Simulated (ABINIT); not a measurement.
## A self-consistent single point of Zr (P-1, 2 atoms in the cell) with ABINIT

Method: revPBE, norm-conserving pseudopotentials (PseudoDojo nc-sr-05 PBE standard, files made for PBE) (plane waves; ABINIT).

This input was run:

```
# Zr, PseudoDojo nc-sr-05 PBE standard
pp_dirpath "./"
pseudos "Zr.upf"
acell 3*1.0
rprim
         6.1212575547    0.0000000000    0.0000000000
        -3.0606287773    5.3011636597    0.0000000000
         0.0000000000    0.0000000000    9.7740792563
natom 2
ntypat 1
znucl 40
typat 1 1
xcart
         0.0123236505    1.8853024806    1.3078527214
         1.6072913495    0.9199525194    3.8643672786
      Angstrom
ecut 33
ixc 14
occopt 3
tsmear 0.00367493
nband 17
kptopt 1
ngkpt 6 6 4
nshiftk 1
shiftk 0 0 0
nstep 80
tolvrs 1.0e-11
prtwf 0
prtden 0
enunit 1
```

Output (repeated stretches shortened):

```
 Symmetries : space group P-1 (#  2); Bravais aP (primitive triclinic)

 -outvars: echo values of preprocessed input variables --------
            acell      1.0000000000E+00  1.0000000000E+00  1.0000000000E+00 Bohr
             ecut      3.30000000E+01 Hartree
           enunit           1
              ixc          14
         kptrlatt        6    0    0      0    6    0      0    0    4
          kptrlen      3.67275407E+01
            natom           2
            nband          17
            ngfft          32      32      54
             nkpt          76
            nstep          80
             nsym           2
           ntypat           1
           occopt           3
            rprim      6.1212575547E+00  0.0000000000E+00  0.0000000000E+00
                      -3.0606287773E+00  5.3011636597E+00  0.0000000000E+00
                       0.0000000000E+00  0.0000000000E+00  9.7740792563E+00
          spgroup           2
           tolvrs      1.00000000E-11
           tsmear      3.67493000E-03 Hartree
            typat      1  1
             xred      3.3983500148E-01  6.7206100296E-01  2.5286100110E-01
                       6.6016500288E-01  3.2793900142E-01  7.4713900327E-01
            znucl       40.00000

== DATASET  1 ==================================================================

 Exchange-correlation functional for the present dataset will be:
  GGA: revPBE functional - ixc=14
 Citation for XC functional:
  Zhang and Yang, PRL 80, 890 (1998)

 Real(R)+Recip(G) space primitive vectors, cartesian coordinates (Bohr,Bohr^-1):
 R(1)=  6.1212576  0.0000000  0.0000000  G(1)=  0.1633651  0.0943189  0.0000000
 R(2)= -3.0606288  5.3011637  0.0000000  G(2)=  0.0000000  0.1886378  0.0000000
 R(3)=  0.0000000  0.0000000  9.7740793  G(3)=  0.0000000  0.0000000  0.1023114
 Unit cell volume ucvol=  3.1716680E+02 bohr^3
 Angles (23,13,12)=  9.00000000E+01  9.00000000E+01  1.20000004E+02 degrees

 getcut: wavevector=  0.0000  0.0000  0.0000  ngfft=  32  32  54
         ecut(hartree)=     33.000   => boxcut(ratio)=   2.02156

12 -101130 2 -1 1622                          pspcod,pspxc,lmax,lloc,mmax
     nproj     2     2     2

   9.02339590E+02                                ecore*ucvol(ha*bohr**3)

_setup2: Arith. and geom. avg. npw (full set) are    2872.701    2872.679

--- !BeginCycle
solver: {iscf: 7, nstep: 80, nline: 4, wfoptalg: 0, }
tolerances: {tolvrs: 1.00E-11, }
...

     iter   Etot(hartree)      deltaE(h)  residm     vres2
 ETOT  1  -101.21594837118    -1.012E+02 1.339E-01 2.148E+01
 ETOT  2  -101.26869679687    -5.275E-02 1.792E-02 1.187E+00
 ETOT  3  -101.26890798224    -2.112E-04 3.606E-03 1.350E-02
 ETOT  4  -101.26891132938    -3.347E-06 2.844E-03 1.367E-03
 ETOT  5  -101.26891162504    -2.957E-07 2.139E-03 5.751E-05
 ETOT  6  -101.26891164610    -2.106E-08 2.867E-03 1.045E-06
 ETOT  7  -101.26891164793    -1.828E-09 3.318E-03 5.254E-08
 ETOT  8  -101.26891164816    -2.324E-10 1.889E-03 4.040E-10
 ETOT  9  -101.26891164819    -3.300E-11 1.519E-03 2.611E-10
 ETOT 10  -101.26891164820    -5.571E-12 7.352E-04 1.704E-12

 At SCF step   10       vres2   =  1.70E-12 < tolvrs=  1.00E-11 =>converged.

 Cartesian components of stress tensor (hartree/bohr^3)
  sigma(1 1)= -2.21885894E-05  sigma(3 2)=  5.55086929E-08
  sigma(2 2)= -3.71218742E-05  sigma(3 1)=  7.63774682E-08
  sigma(3 3)= -5.46203497E-05  sigma(2 1)=  6.00488500E-06

 ----iterations are completed or convergence reached----

 reduced coordinates (array xred) for    2 atoms
       0.339835001479      0.672061002958      0.252861001102
       0.660165002884      0.327939001420      0.747139003270
 cartesian forces (eV/Angstrom) at end:
    1     -0.02184148752024    -0.02740521804991    -0.12986901138182
    2      0.02184148752024     0.02740521804991     0.12986901138182
 frms,max,avg= 7.7661781E-02 1.2986901E-01   0.000E+00  0.000E+00  0.000E+00 e/A
 length scales=  1.000000000000  1.000000000000  1.000000000000 bohr
              =  0.529177208590  0.529177208590  0.529177208590 angstroms
 Fermi (or HOMO) energy (eV) =  10.81399   Average Vxc (eV)= -11.21003
 Eigenvalues (   eV  ) for nkpt=  76  k points:
 kpt#   1, nband= 17, wtk=  0.00694, kpt=  0.0000  0.0000  0.0000 (reduced coord)
 -38.10512  -37.95811  -16.59724  -15.76780  -15.75371  -15.63040  -15.62963  -15.62133
   5.16378    7.79745   11.65416   11.69630   11.74865   11.93358   12.32410   12.38309
  12.92740
 prteigrs : prtvol=0 or 1, do not print more k-points.

--- !EnergyTerms
comment             : Components of total free energy in Hartree
kinetic             :  2.88947396970092E+01
hartree             :  1.38232549642590E+01
xc                  : -2.00540119663959E+01
Ewald energy        : -7.68212912295024E+01
psp_core            :  2.84500013339770E+00
local_psp           : -6.05647633385705E+01
non_local_psp       :  1.06110928119535E+01
internal            : -1.01265978927849E+02
'-kT*entropy'       : -2.93272034913849E-03
total_energy        : -1.01268911648199E+02
total_energy_eV     : -2.75566722794356E+03
band_energy         : -9.98371264130614E+00
...

-Cartesian components of stress tensor (GPa)         [Pressure=  1.1173E+00 GPa]
- sigma(1 1)= -6.52810728E-01  sigma(3 2)=  1.63312185E-03
- sigma(2 2)= -1.09216306E+00  sigma(3 1)=  2.24710232E-03
- sigma(3 3)= -1.60698590E+00  sigma(2 1)=  1.76669787E-01

 Calculation completed.
```

The run converged in 10 iterations.

The starting cell comes from a database of computed structures (which also holds hypothetical and non-ambient phases and stackings), without a prior relaxation at this level. Its atoms were displaced at random from the sites of space group no. 194. The potentials were made for another functional than the one used.

Cost on one core of a shared machine: roughly 2 min.
